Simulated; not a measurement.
```
AlP
1.0
    3.86997     0.00000     0.00000
    0.00000     3.86997     0.00000
    1.93499     1.93499     2.73649
Al P
1 1
Direct
  0.00000   0.00000   0.00000
  0.25000   0.75000   0.50000
```

Space group of this cell: F-43m, zinc blende. The cell is taken as given.

Level of theory: PBEsol (plane waves, PAW).

The current runs along the normal of the first two printed vectors; no spin-orbit coupling. Scaled by the factor s: all lengths (ions clamped). Meshes 12×12×12 and 8×8 across the current in all rows.

| s | mean pressure (GPa) | band gap (eV) |
|---|---|---|
| 0.98 | 5.8 | ? |
| 1.00 | -0.1 | 1.46 |
| 1.02 | -4.7 | 1.56 |

**Question.** Take the slope of the band gap against ln s from the two given rows, extrapolate to s = 0.98, and say what the run there gives.

**Answer.** Slope = (1.56 − 1.46) / ln 1.02 ≈ 5 eV. The line gives 1.46 + 5 × ln 0.98 = 1.36 eV. The run gives 1.33 eV, slightly under the line. Much of that difference comes from the rounding of the printed gaps, so it is no measure of the curvature.
